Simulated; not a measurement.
# Pressure series in ZnSiP2

Take ZnSiP2 in the chalcopyrite structure (space group I-42d, No. 122; a = 5.3064 Å, c = 10.3798 Å) as the base.

Cell and atoms are relaxed at each pressure.

Level of theory: LDA (PAW; 420 eV plane waves; without spin-orbit coupling).

Notes on the quantities. enthalpy: H = E + PV relative to the base's energy.

| change | band gap | enthalpy | width of the top valence band | electron mass | volume per atom |
|---|---|---|---|---|---|
| base | 1.11 eV | – | 1.35 eV | 1.5 mₑ along c, 0.24 mₑ across (at Γ) | 18.27 Å³ |
| pressure −2 GPa | 1.16 eV | -0.23 eV/atom | 1.31 eV | 1.5 mₑ along c, 0.25 mₑ across (at Γ) | 18.66 Å³ |
| pressure −1 GPa | 1.14 eV | -0.11 eV/atom | 1.33 eV | 1.5 mₑ along c, 0.24 mₑ across (at Γ) | 18.46 Å³ |
| pressure 0.9 GPa | 1.09 eV | +0.10 eV/atom | 1.37 eV | 1.4 mₑ along c, 0.24 mₑ across (at Γ) | 18.10 Å³ |
| pressure 2.1 GPa | 1.07 eV | +0.24 eV/atom | 1.40 eV | 1.5 mₑ along c, 0.24 mₑ across (at Γ) | 17.90 Å³ |
| pressure 4.5 GPa | 1.02 eV | +0.50 eV/atom | 1.45 eV | 1.4 mₑ along c, 0.24 mₑ across (at Γ) | 17.52 Å³ |
| pressure 9 GPa | 0.93 eV | +0.99 eV/atom | 1.53 eV | 1.5 mₑ along c, 0.23 mₑ across (at Γ) | 16.91 Å³ |
| pressure 15 GPa | 0.82 eV | +1.61 eV/atom | 1.63 eV | 1.3 mₑ along c, 0.23 mₑ across (at Γ) | 16.23 Å³ |
| pressure 22.5 GPa | 0.70 eV | +2.35 eV/atom | 1.73 eV | 1.3 mₑ along c, 0.22 mₑ across (at Γ) | 15.55 Å³ |
| pressure 30 GPa | 0.58 eV | +3.06 eV/atom | 1.83 eV | 1.5 mₑ along c, 0.22 mₑ across (at Γ) | 14.98 Å³ |

Load acts through the strain it causes; cell and atoms are relaxed under it. Effective masses come from finite differences of ±0.01 Å⁻¹. Stability against distortions was not tested. No other phases were tried under pressure.
